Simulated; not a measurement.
ZnO: response to strain

Consider ZnO in the wurtzite structure (space group P6_3mc, No. 186; a = 3.2308 Å, c = 5.2158 Å). Axes: x lies along a and z along c of the hexagonal cell.

Strains are applied to the cell and any free atomic positions relax, except under isotropic strain, where the fractional positions stay those of the unstrained cell; under biaxial strain the out-of-plane vector relaxes too; under stress the whole cell relaxes.

Levels (PAW, earlier PAW set): PBEsol (420 eV, no SOC); r2SCAN (500 eV, spin-orbit coupling left out); HSE06 (420 eV, scalar-relativistic without spin-orbit coupling); PBEsol+SOC (420 eV, spin-orbit coupling included).

Band gaps by level, all at the geometries relaxed with PBEsol:

```csv
case,PBEsol,r2SCAN,HSE06,PBEsol+SOC
base,0.70 eV,1.23 eV,2.52 eV,0.68 eV
"biaxial strain −0.35 %, plane normal [001], relaxed out of plane",0.70 eV,1.23 eV,2.52 eV,0.68 eV
"biaxial strain +4.44 %, plane normal [001], relaxed out of plane",0.73 eV,1.26 eV,2.51 eV,0.71 eV
isotropic strain +4.72 %,0.50 eV,1.02 eV,2.20 eV,0.49 eV
uniaxial strain ε_yy = +2.12 %,0.66 eV,1.19 eV,2.46 eV,0.65 eV
"uniaxial stress, 8 GPa compression along x",0.56 eV,1.10 eV,2.38 eV,0.56 eV
```

Single points use the geometry relaxed with PBEsol. The spin-orbit shifts are approximate. Beyond what the load breaks, stability against distortions was not tested.
